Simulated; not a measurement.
Take InAs in the zinc blende structure (space group F-43m, No. 216; a = 6.187 Å) as the base. Axes: x, y, z lie along the cube axes.

Calculations: PBE (PAW, spin-orbit coupling left out), earlier PAW set.

For the base:

The shortest interatomic distance is 2.679 Å and the band gap is zero.

One thing is altered: a free-standing slab of 1 layer (2 atoms, 2 a layer) is cut normal to [110], with 15 Å of vacuum and the in-plane cell held at bulk.

### Question
Predict the new shortest interatomic distance.

### Answer
The shortest interatomic distance falls by 0.182 Å, from 2.679 Å to 2.497 Å.

### Question
Predict the new band gap.

### Answer
The band gap remains zero.

No phonon test of stability was made. All final runs are without spin polarisation. A zero or small gap of InAs can be the functional's error rather than a property of the material.
